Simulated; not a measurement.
## Point defect Sn on the B site (broken-bond start) in zinc-blende BAs

Computed with PBE, PAW (plane waves to 420 eV). A 2×2×2 supercell of 64 sites was used; the energies come from a 2×2×2 shifted sampling of its zone. Sites at the start: the B site; started 0.95 Å off site, one bond broken. Energies of charged states are corrected for periodic images (point charge plus alignment at distant sites). Dielectric constants: PBE linear response of the host. Host gap at this level: 1.20 eV. Finite-size and sampling errors can reach tenths of an eV here. PBE underestimates the host's gap, which shifts levels and can delocalise carriers. Spin–orbit coupling is left out, which matters for these heavy elements. Each state is the lowest found from its start. In all three charge states Sn went back to the B site, with four equal Sn–As bonds (2.44 Å at +1, 2.46 Å at 0, 2.48 Å at −1); the largest moves in the table are those of its As neighbours, pushed outwards.

```tsv
charge	moment (μB)	largest move off a lattice site (Å)	image correction with alignment (eV)
+1	not spin-polarised	0.36	0.52
0*	1.0	0.38	–
−1*	not spin-polarised	0.40	–
```

* At this level the carrier isn't localised at the defect: at charge 0 electrons occupy the conduction band; at charge −1 electrons occupy the conduction band. Such a state is shallow or no state of the defect, and this cell gives it no level.

No other site or start that was run ended lower by more than 0.1 eV.

Flagged in the runs: a doubtful potential alignment.
